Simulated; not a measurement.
# Cd: strain along the normal

Cd (hcp, P6_3/mmc, 20.956 Å³/atom at rest, c along z) under an equal strain ε in the (0001) plane with the normal axis free, as in a coherent film. PBEsol in a plane-wave DFT program (PAW, default set), 420 eV, 22×22×11 Γ-centred mesh, Fermi-Dirac smearing 0.10 eV; ions are relaxed within the symmetry of each cell.

Here s stands for strain and y for normal strain.

```
strain (%)  normal strain (%)
----------  -----------------
-3.00                       ?
-1.50                    2.02
-1.00                    1.27
-0.50                    0.63
0.00                     0.00
0.50                    -0.64
1.00                    -1.34
1.50                    -2.15
```

Taking a straight line for y over the 7 complete rows: Means: s 0, y -0.030. About the means, the sum of products is -9.5000 and the sum of squares of s is 7.0000; the slope is their ratio. Least squares gives y = -0.030 - 1.3571·s. Residuals (row less fit): 0.014, -0.057, -0.019, 0.030, 0.069, 0.047, -0.084; standard error 0.061 (degrees of freedom: 5). The slope, -1.36 ± 0.02, is an average response of the normal axis over these strains. Its limit at zero strain is −2C13/C33, which is smaller in size here, as the rows nearest zero show.

Task: What does the fit predict for y at s = -3.00, and how far is the calculated value from it?

Result: y = -0.030 - 1.3571 × (-3.0) = 4.041%. The calculation gives 5.02%, 0.979% above the prediction (13.7 % of the range of y in the table). The row lies outside the fitted rows, so this is an extrapolation. From the scatter of the fitted rows alone, a prediction at this place has a standard error of 0.095%, so the miss is 10.3 times that.

One order more doesn't follow all runs of the series either: the slope changes along it. In a metal these values are sensitive to mesh and smearing; energies are taken to zero smearing, stresses follow the free energy. Rows are the converged runs of the series near zero and its far end; series whose fitted rows scatter by over a few per cent of the range, as at a crossing or softening among them, aren't shown in this form. Most that stay on the fit to the last digits aren't either.
